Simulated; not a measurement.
Here is the system:

```yaml
crystal:
  lattice:
    - [3.79594, -0.01830, -0.01830]
    - [-0.01830, 3.79594, -0.01830]
    - [-0.01830, -0.01830, 3.79594]
  atoms:
    - { symbol: W, position: [0.00000, 0.00000, 0.00000] }
    - { symbol: O, position: [0.00000, 0.00000, 0.50000] }
    - { symbol: O, position: [0.50000, 0.00000, 0.00000] }
    - { symbol: O, position: [0.00000, 0.50000, 0.00000] }
```

All values below come from PBEsol with spin-orbit coupling, rigid bands (plane waves, PAW). Condition of this run: uniaxial stress along [111] of 2 GPa (compression positive) (the target of the relaxation). How the cell was made: cell and atoms relaxed with PBEsol, then loaded as said.

Question: What conductivity effective mass do dilute electrons have at 300 K?

Answer: 0.27 mₑ.

Question: Predict the hole conductivity mass (n e² τ/σ) at 300 K, from the conductivity averaged over directions.

Answer: 1.98 mₑ.

Question: And the band gap?

Answer: 0.39 eV at this level; semilocal functionals usually fall short of the measured gap.

Rigid bands, one relaxation time for all states, no polarons.

WO3 under load (space group R-3m) is not the form stable at room temperature and pressure; it is a metastable, high-pressure, high- or low-temperature or hypothetical form.
